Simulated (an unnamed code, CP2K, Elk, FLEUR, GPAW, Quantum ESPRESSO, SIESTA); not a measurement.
One structure in several programs: CuAu (P1, 2 atoms in the cell)

Self-consistent single point, at a second geometry (lattice scaled by 0.98). First geometry:

```
CuAu
1.0
    2.85070     0.00000     0.00000
    0.00000     2.85070     0.00000
    0.00000     0.00000     3.58161
Cu Au
1 1
Cartesian
  1.40971   1.41199   1.80322
  0.01564   0.01336  -0.01242
```

Shared settings, as the unnamed code writes them: kpoints.mp_grid.grid = 9 9 7; scf.occupations.method = fermi_dirac; scf.occupations.width = 0.1 eV. Potentials and cutoffs stand in the table.

```json
[
 {"code": "unnamed code", "model": "PBE, PAW files", "ΔF from the first geometry (meV/atom)": "53.7", "pressure (GPa)": "16.19", "cutoff": "420 eV"},
 {"code": "Quantum ESPRESSO", "model": "PBE, GBRV 1.5 ultrasoft (PBE) pseudopotentials", "ΔF from the first geometry (meV/atom)": "54.0", "pressure (GPa)": "15.76", "cutoff": "50 Ry"},
 {"code": "Elk", "model": "PBE, all-electron FP-LAPW, Elk's shipped species files, LAPW+lo basis", "ΔF from the first geometry (meV/atom)": "45.8", "pressure (GPa)": "–", "cutoff": "rgkmax 7.5"},
 {"code": "SIESTA", "model": "GGA PBE, numerical atomic orbitals DZP, PseudoDojo PBE standard norm-conserving potentials (rewritten from UPF to PSML)", "ΔF from the first geometry (meV/atom)": "44.2", "pressure (GPa)": "14.72", "cutoff": "grid 400 Ry"},
 {"code": "GPAW", "model": "PBE, GPAW PAW datasets PBE (gpaw-data 1.0.1)", "ΔF from the first geometry (meV/atom)": "67.0", "pressure (GPa)": "18.49", "cutoff": "800 eV"},
 {"code": "CP2K", "model": "PBE, GPW, DZVP-MOLOPT-SR-GTH basis, GTH-PBE potentials (GTH_POTENTIALS)", "ΔF from the first geometry (meV/atom)": "84.3", "pressure (GPa)": "22.70", "cutoff": "grid 600 Ry"},
 {"code": "FLEUR", "model": "PBE, all-electron FLAPW (FLEUR), scalar-relativistic valence", "ΔF from the first geometry (meV/atom)": "54.7", "pressure (GPa)": "–", "cutoff": "Kmax 4.4 1/bohr"}
]
```

For Quantum ESPRESSO (by 0.5 GPa) and GPAW (by 0.5 GPa) the energy change implies a higher mean pressure, against the two pressures, than for the other programs: a sign of finite-basis (Pulay) stress.

A dash marks a value that a program does not give, or that is left out as unsure.

On the unnamed code's run: spin-orbit coupling is off. Spin polarisation is off.

The spread over the programs that give each value: ΔF from the first geometry within 40.1 meV/atom; pressure within 7.98 GPa.

SIESTA and CP2K use small atom-centred bases, whose incompleteness enters pressures, forces and empty levels differently from a plane-wave cutoff. Elk and FLEUR treat all electrons, but the usual bases taken here (sphere radii, linearisation, local orbitals, empty states) were not tested for convergence, so the values are no reference for the others. The unnamed code's pressure is given at a fixed set of plane waves, as the other plane-wave codes print theirs; with its correction for the finite basis it is 16.32 GPa. In the pressure, SIESTA (by 1.47), GPAW (by 2.30) and CP2K (by 6.51) lie more than 1 GPa from the median of the plane-wave programs.

The starting cell comes from a database of computed structures (which also holds hypothetical and non-ambient phases and stackings), without a prior relaxation at this level. Its atoms were displaced at random from the sites of space group no. 123. For this run, on top of that: lattice scaled by 0.98.

Left out of this page: ABINIT (with a known weakness of the program).

Keys are those of the unnamed code.
